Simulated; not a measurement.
Substrate model: Si(100) 2x1 dimer surface, one row of 4 dimers, 5 layers, bottom layer H-capped and fixed, every top atom capped by H; cell 7.7 x 15.3 Å; about 5 Å thick over the host's atoms, 24 atoms held; the lower dihydride is canted and the layers over it are shifted sideways by a few tenths of an Å, alike in all states. Level of theory: PBE-D3(BJ) (plane waves to 420 eV, PAW). k mesh 2 x 1 x 1. The slab states were run without spin polarisation. A thicker slab, a larger cell or a denser mesh can move such energies by a tenth of an eV or more. Energies are static: no zero-point or thermal part. Each state was relaxed from one prepared geometry.

End state of this step: SiH2Cl2 exchanges its H ligand with the surface Si-H group. Atoms near the product:

```
atom    x (Å)   y (Å)   z (Å)
------  -----  ------  ------
H(60)   4.567  11.541  12.083
H(63)   4.620  12.117   9.005
Si(a0)  5.058   8.325   9.699
Cl(a1)  6.434   6.779   9.842
Cl(a2)  3.643   8.087  11.185
H(a3)   5.174  11.540  11.641
H(a4)   5.813   9.572  10.010
```

**Question.** What energy does it take to move H2 into the gas, one a cell, with the surface relaxed behind it, and what are its closest contacts before it leaves?

**Answer.** 0.04 eV. Its closest contacts to the rest of the cell: H(a3)...H(a4) 2.63 Å, H(a3)...H(63) 2.75 Å, H(60)...H(a4) 3.12 Å.
